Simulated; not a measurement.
La$_{3}$PbC (Pm-3m), PBEsol, DFPT electron-phonon coupling, linearised Boltzmann equation run with an electronic-structure code. Phonon-limited resistivity 125 μΩ·cm at 300 K, 170 μΩ·cm at 400 K, Drude plasma energy 2.80 eV.

Task: What temperature coefficient of resistance follows, and how does it compare with 1/T?

Result: (ρ₄₀₀ − ρ₃₀₀)/(100 K × ρ₃₀₀) = 3.60×10⁻³ K⁻¹, against 1/T = 3.33×10⁻³ K⁻¹ for a resistivity proportional to T. It lies higher because phonons are still being populated at 300 K; impurities would add a constant and lower it.

Task: What Drude relaxation time do resistivity and plasma energy imply?

Result: ω_p = 4.25e15 s⁻¹, so τ = 1/(ε₀ ω_p² ρ) = 4.99 fs, a damping ħ/τ of 132 meV.

Task: What is the classical skin depth at 100 GHz (nonmagnetic, μ₀ = 1.257×10⁻⁶ H/m)?

Result: δ = √(ρ/(π f μ₀)) = 1780 nm.

A metal at this level (no band gap). Only scattering by harmonic phonons is included (no impurities, grain boundaries, electron-electron scattering or thermal expansion). Spin-orbit coupling is left out, which matters with elements this heavy. Values near or above 100 μΩ·cm, or paths under about 2 nm, lie near resistivity saturation, where the Boltzmann equation overshoots. Halving the electron mesh (16x16x16) moves the resistivity by up to 3 % at 300 K. Smearing 0.20 eV; phonons on a 3x3x3 q mesh, which this run doesn't test.

Computed structure with no diffraction record at hand here (it may be known, metastable or hypothetical): La3PbC (Pm-3m).
